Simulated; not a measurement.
A 54-atom cell of Ru on the Mo site in bcc Mo, charge 0, off equilibrium (a step of a relaxation). Computed with PBE, PAW (plane waves to 420 eV). 4×4×4 shifted k-points, no spin polarisation. The relaxation began from host sites. No random moves were made, so the site's symmetry is held.

```
54
Lattice="9.482 0.000 0.000 0.000 9.482 0.000 0.000 0.000 9.482" Properties=species:S:1:pos:R:3 pbc="T T T"
Ru     0.000     0.000     0.000
Mo     1.604     1.604     1.604
Mo     0.000     0.000     3.112
Mo     1.576     1.576     4.741
Mo     0.000     0.000     6.370
Mo     1.604     1.604     7.878
Mo     0.000     3.112     0.000
Mo     1.576     4.741     1.576
Mo     0.000     3.152     3.152
Mo     1.571     4.741     4.741
Mo     0.000     3.152     6.331
Mo     1.576     4.741     7.907
Mo     0.000     6.370     0.000
Mo     1.604     7.878     1.604
Mo     0.000     6.331     3.152
Mo     1.576     7.907     4.741
Mo     0.000     6.331     6.331
Mo     1.604     7.878     7.878
Mo     3.112     0.000     0.000
Mo     4.741     1.576     1.576
Mo     3.152     0.000     3.152
Mo     4.741     1.571     4.741
Mo     3.152     0.000     6.331
Mo     4.741     1.576     7.907
Mo     3.152     3.152     0.000
Mo     4.741     4.741     1.571
Mo     3.169     3.169     3.169
Mo     4.741     4.741     4.741
Mo     3.169     3.169     6.313
Mo     4.741     4.741     7.912
Mo     3.152     6.331     0.000
Mo     4.741     7.907     1.576
Mo     3.169     6.313     3.169
Mo     4.741     7.912     4.741
Mo     3.169     6.313     6.313
Mo     4.741     7.907     7.907
Mo     6.370     0.000     0.000
Mo     7.878     1.604     1.604
Mo     6.331     0.000     3.152
Mo     7.907     1.576     4.741
Mo     6.331     0.000     6.331
Mo     7.878     1.604     7.878
Mo     6.331     3.152     0.000
Mo     7.907     4.741     1.576
Mo     6.313     3.169     3.169
Mo     7.912     4.741     4.741
Mo     6.313     3.169     6.313
Mo     7.907     4.741     7.907
Mo     6.331     6.331     0.000
Mo     7.878     7.878     1.604
Mo     6.313     6.313     3.169
Mo     7.907     7.907     4.741
Mo     6.313     6.313     6.313
Mo     7.878     7.878     7.878
```

Which atoms (counted from 1) feel the largest forces, and how much energy is released from this step to the end of the relaxation?


```json
[
 {"atom": "Mo2", "Fx": "-0.23", "Fy": "-0.23", "Fz": "-0.23", "size (eV/Å)": "0.40"},
 {"atom": "Mo6", "Fx": "-0.23", "Fy": "-0.23", "Fz": "0.23", "size (eV/Å)": "0.40"},
 {"atom": "Mo14", "Fx": "-0.23", "Fy": "0.23", "Fz": "-0.23", "size (eV/Å)": "0.40"},
 {"atom": "Mo18", "Fx": "-0.23", "Fy": "0.23", "Fz": "0.23", "size (eV/Å)": "0.40"},
 {"atom": "Mo50", "Fx": "0.23", "Fy": "0.23", "Fz": "-0.23", "size (eV/Å)": "0.40"},
 {"atom": "Mo54", "Fx": "0.23", "Fy": "0.23", "Fz": "0.23", "size (eV/Å)": "0.40"},
 {"atom": "Mo42", "Fx": "0.23", "Fy": "-0.23", "Fz": "0.23", "size (eV/Å)": "0.40"},
 {"atom": "Mo38", "Fx": "0.23", "Fy": "-0.23", "Fz": "-0.23", "size (eV/Å)": "0.40"}
]
```
From this step to the end, the energy falls by 0.096 eV. This step overshot and lies above the start: from the host sites, the whole relaxation releases only 0.030 eV.
